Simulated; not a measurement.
Start of a relaxation of GaSe on PtSe2 (PtSe2 octahedral (1T); facing atoms over hollows or bridges; layers strained to one cell):

```xyz
7
Lattice="3.7067 0.0000 0.0000 -1.8534 3.2101 0.0000 0.0000 0.0000 28.5200" Properties=species:S:1:pos:R:3 pbc="T T T"
Se     1.8534     1.0700     9.0000
Pt     0.0000     0.0000    10.3100
Se     0.0000     2.1401    11.6200
Se     1.8534     1.0700    14.7200
Ga     0.0000     2.1401    15.8900
Ga     0.0000     2.1401    18.3500
Se     1.8534     1.0700    19.5200
```

These are PBE+D3(BJ) (plane waves to 420 eV, PAW) values and carry that method's errors. Spin–orbit coupling is left out. Its k-point mesh 9×9×1, Fermi–Dirac width 0.01 eV. A dipole correction is on.

Held fixed: the whole cell; free forces relaxed under 0.012 eV/Å.

Q: What does it relax into, and how much energy is released?

A: The energy falls by 0.019 eV, and the end has space group P3m1, which the start had and the run cannot lower; the largest move of an atom within the cell is 0.077 Å (Se4).

```xyz
7
Lattice="3.7067 0.0000 0.0000 -1.8534 3.2101 0.0000 0.0000 0.0000 28.5200" Properties=species:S:1:pos:R:3 pbc="T T T"
Se     1.8534     1.0700     9.0496
Pt     0.0000     0.0000    10.3789
Se     0.0000     2.1401    11.6916
Se     1.8534     1.0700    14.6434
Ga     0.0000     2.1401    15.8511
Ga     0.0000     2.1401    18.2927
Se     1.8534     1.0700    19.5027
```
